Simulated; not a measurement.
Starting structure for the (10-10) surface of beta Ge3N4 in its 1x1 cell (cut with top plane Ge, bottom plane Ge), outermost plane spacing 0.51 Å in the ideal cut (one of several cuts of this face).

```yaml
crystal:
  lattice:
    - [3.11413, 0.00000, 0.00000]
    - [0.00000, 8.12946, 0.00000]
    - [0.00000, 0.00000, 29.00000]
  atoms:
    - { symbol: Ge, position: [0.25000, 0.46781, 0.27999] }
    - { symbol: N, position: [0.75000, 0.00000, 0.29769] }
    - { symbol: N, position: [0.75000, 0.36226, 0.29839] }
    - { symbol: N, position: [0.25000, 0.67899, 0.30506] }
    - { symbol: Ge, position: [0.75000, 0.78859, 0.32149] }
    - { symbol: Ge, position: [0.75000, 0.17922, 0.33712] }
    - { symbol: N, position: [0.25000, 0.18328, 0.37194] }
    - { symbol: N, position: [0.75000, 0.81672, 0.38529] }
    - { symbol: Ge, position: [0.25000, 0.82078, 0.42011] }
    - { symbol: Ge, position: [0.25000, 0.21141, 0.43574] }
    - { symbol: N, position: [0.75000, 0.32101, 0.45217] }
    - { symbol: N, position: [0.25000, 0.63774, 0.45884] }
    - { symbol: N, position: [0.25000, 0.00000, 0.45954] }
    - { symbol: Ge, position: [0.75000, 0.53219, 0.47724] }
    - { symbol: Ge, position: [0.25000, 0.96781, 0.52276] }
    - { symbol: N, position: [0.75000, 0.50000, 0.54046] }
    - { symbol: N, position: [0.75000, 0.86226, 0.54116] }
    - { symbol: N, position: [0.25000, 0.17899, 0.54783] }
    - { symbol: Ge, position: [0.75000, 0.28859, 0.56426] }
    - { symbol: Ge, position: [0.75000, 0.67922, 0.57989] }
    - { symbol: N, position: [0.25000, 0.68328, 0.61471] }
    - { symbol: N, position: [0.75000, 0.31672, 0.62806] }
    - { symbol: Ge, position: [0.25000, 0.32078, 0.66288] }
    - { symbol: Ge, position: [0.25000, 0.71141, 0.67851] }
    - { symbol: N, position: [0.75000, 0.82101, 0.69494] }
    - { symbol: N, position: [0.25000, 0.13774, 0.70161] }
    - { symbol: N, position: [0.25000, 0.50000, 0.70231] }
    - { symbol: Ge, position: [0.75000, 0.03219, 0.72001] }
```

The numbers are results of PBE (plane waves to 420 eV, PAW), not measurements.

Set-up: 28 atoms, Ge12N16, 12.8 Å thick at the start; mesh 8x3x1; 0.025 eV smearing; dipole correction on; all atoms relaxed; held to the start's symmetry, so lower structures may exist; no spin, no spin-orbit, no U.

### Question
Which atoms move most when this structure relaxes, how far, and what energy is gained?

### Answer
the energy falls by 1.68 eV; 2 Ge–N bonds formed; N ended outermost. Moves over a fifth of the largest (Å, atoms counted from 1):

| atom | Δx | Δy | Δz |
|---|---|---|---|
| Ge1 | 0.00 | -0.56 | 0.96 |
| Ge28 | 0.00 | 0.56 | -0.96 |
| N4 | 0.00 | -0.49 | 0.44 |
| N25 | 0.00 | 0.49 | -0.44 |
| Ge6 | 0.00 | -0.59 | -0.22 |
| Ge23 | 0.00 | 0.59 | 0.22 |
| N2 | 0.00 | -0.54 | -0.13 |
| N27 | 0.00 | 0.54 | 0.13 |
| N3 | 0.00 | -0.45 | -0.16 |
| N26 | 0.00 | 0.45 | 0.16 |
| Ge5 | 0.00 | -0.31 | 0.15 |
| Ge24 | 0.00 | 0.31 | -0.15 |
| N7 | 0.00 | 0.07 | -0.21 |
| N22 | 0.00 | -0.07 | 0.21 |

Path of the relaxation:

```
step  E − E_final (eV)  largest force component (eV/Å)
----  ----------------  ------------------------------
1                1.679                           1.909
3                0.704                           0.829
5                0.222                           0.423
7                0.194                           0.283
10               0.142                           0.104
12               0.048                           0.271
15               0.002                           0.077
18               0.000                           0.009
```
